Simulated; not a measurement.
## O on the 1x1 (11-20) surface of corundum (cut with top plane 3 O), one in a 1x1 cell, started at the site 'top O #2'

Host crystal: corundum, with a band gap (PBE, scalar-relativistic without spin-orbit coupling).

Calculation: PBE (plane waves to 420 eV, PAW).

Model: 31-atom slab, 6.6 Å thick at the start under the adsorbate (thin: gaps and levels are the slab's own), 4x3x1 mesh, Fermi-Dirac 0.01 eV, dipole correction, 13 atoms held, the rest relaxed; no symmetry held; spin-polarised, no spin-orbit, no U, no dispersion correction. The starting moment vanished. At the end it is bonded to 2 Al + O. In PBE it is, or lies within 0.03 eV of, the lowest of the starts that converged.

The energy of the end state, in which the adsorbate paired with a surface O atom, against ½ O2(g) is 0.87 eV. The gap of the slab on its k-mesh is 3.25 eV and the highest filled level below the top vacuum level is 7.32 eV. The change of the step from the bottom to the top vacuum level, against the clean slab is 0.41 eV and the energy released by relaxation comes out as 2.67 eV. The height of the binding atom over the mean of the host atoms within 0.3 Å of the top one comes out as 0.555 Å and the magnetic moment of the cell is 0.00 μB. The largest move of a host atom is 0.69 Å and the caution comes out as the clean host was not checked against rearrangement in a larger or rattled cell. The note is in the relaxation the adsorbate left its starting site by 0.8 Å. The cost is very roughly 26 core-minutes.

A negative adsorption energy means that the adsorbate is more stable on the surface than in its reference.
